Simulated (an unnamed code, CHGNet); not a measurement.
SiO2 (low cristobalite, P4₁2₁2, No. 92): lattice constant a by level of theory

The table holds computed values only.

```json
[
 {"level (code)": "CHGNet-r²SCAN", "value (Å)": "4.978"},
 {"level (code)": "LDA (unnamed code)", "value (Å)": "4.944"},
 {"level (code)": "PBE (unnamed code)", "value (Å)": "5.085"},
 {"level (code)": "PBEsol (unnamed code)", "value (Å)": "?"},
 {"level (code)": "revPBE (unnamed code)", "value (Å)": "5.139"},
 {"level (code)": "PBE-D3(BJ) (unnamed code)", "value (Å)": "4.943"},
 {"level (code)": "PBE-D4 (unnamed code)", "value (Å)": "?"},
 {"level (code)": "rVV10 (unnamed code)", "value (Å)": "4.945"},
 {"level (code)": "r²SCAN (unnamed code)", "value (Å)": "4.982"},
 {"level (code)": "HSE06 (unnamed code)", "value (Å)": "?"}
]
```

**Question.** Complete the blanks.

**Answer.** 
- PBEsol (unnamed code), value (Å): 5.031
- PBE-D4 (unnamed code), value (Å): 4.931
- HSE06 (unnamed code), value (Å): 5.064

revPBE: the cell's volume (not a itself) is over a tenth larger than that of the published low-cristobalite cell, which has a = 4.957 Å. The space group is the same in both. Cutoffs and k meshes differ between the levels. The unnamed code's density-functional and Hartree–Fock values are scalar-relativistic unless marked +SOC, with PAW data made under PBE.

Machine-learned potentials (CHGNet-r²SCAN) are trained on DFT data: a solid inside that data is no test of them.
